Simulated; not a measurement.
Terminations of the (111) surface of germanium, measured from the surface 'H on every dangling bond'. Atoms come from or go to: B: alpha boron, C: graphite, Cl: ½ Cl2(g), Ge: germanium, H: ½ H2(g), Si: silicon. ΔE is the energy of forming the row's surface from that one (negative: more stable at these reservoirs); the vacuum level's shift is aligned on the shared bottom. No zero-point or thermal terms. These are constructed structures in small cells; real faces may alloy, dewet or reconstruct in larger ones, and not all known structures of the face are among them. Slabs of about 15 Å with all that they carry, Fermi-Dirac smearing of 0.025 eV. Bottom of the slabs: built like the top, H on every dangling bond, free. Relaxed from the named starts with such symmetry as they have, on meshes of like density; energies extrapolated to zero smearing; no spin-orbit coupling, no U. Spin-polarised runs, if any, are marked in brackets, and their order is one that fits the cell; the others ran without spin. Capless faces whose surface atoms are all alike (pure Ge, Si on all surface atoms, Si on all atoms under them) were held flat by symmetry, and all capless faces with Si ran without spin, so buckling or magnetic moments could lower their ΔE; differences between the capless rows are not due to composition alone. Where a second, spin-polarised start was run, the lower counts. A dash marks a value that is undefined for that row (no clear gap, or no work function of a gapped slab) or was not read reliably on its mesh.

These are PBE (plane waves to 420 eV, PAW) values and carry that method's errors.

```csv
surface,atoms added per 1x1,ΔE per 1x1 (eV),shift of the vacuum level (eV),work function (eV)
"C on one of 4 atoms under the surface, H on every dangling bond","+0.25 C, -0.25 Ge",(withheld),0.04,4.45
"C on one of 4 atoms under the surface, Cl on every dangling bond","+0.25 C, +1 Cl, -0.25 Ge, -1 H",-0.78,1.64,5.99
"Si on all surface atoms, no caps","-1 Ge, -1 H, +1 Si",(withheld),0.28,4.61
"C on one of 4 surface atoms, H on every dangling bond","+0.25 C, -0.25 Ge",0.41,-0.03,4.41
H on every dangling bond,none,0.00,0.00,–
Cl on every dangling bond,"+1 Cl, -1 H",-1.39,1.67,–
"Si on one of 4 atoms of the third shell, Cl on every dangling bond","+1 Cl, -0.25 Ge, -1 H, +0.25 Si",-1.36,1.66,–
"Si on one of 4 surface atoms, no caps","-0.25 Ge, -1 H, +0.25 Si",(withheld),0.25,4.72
"Si on all atoms bonded under the surface atoms, no caps","-1 Ge, -1 H, +1 Si",0.83,0.08,4.48
"B on one of 4 atoms under the surface, no caps (like top atoms buckled by 1.2 Å) [spin start, no net moment]","+0.25 B, -0.25 Ge, -1 H",0.81,-0.22,–
"no caps [spin, 2.6 μB a cell]",-1 H,(withheld),0.07,4.41
```

Task: Some entries are withheld; supply them.

Result: 
- C on one of 4 atoms under the surface, H on every dangling bond, ΔE per 1x1 (eV): 0.62
- Si on all surface atoms, no caps, ΔE per 1x1 (eV): 1.05
- Si on one of 4 surface atoms, no caps, ΔE per 1x1 (eV): 0.76
- no caps [spin, 2.6 μB a cell], ΔE per 1x1 (eV): 0.72
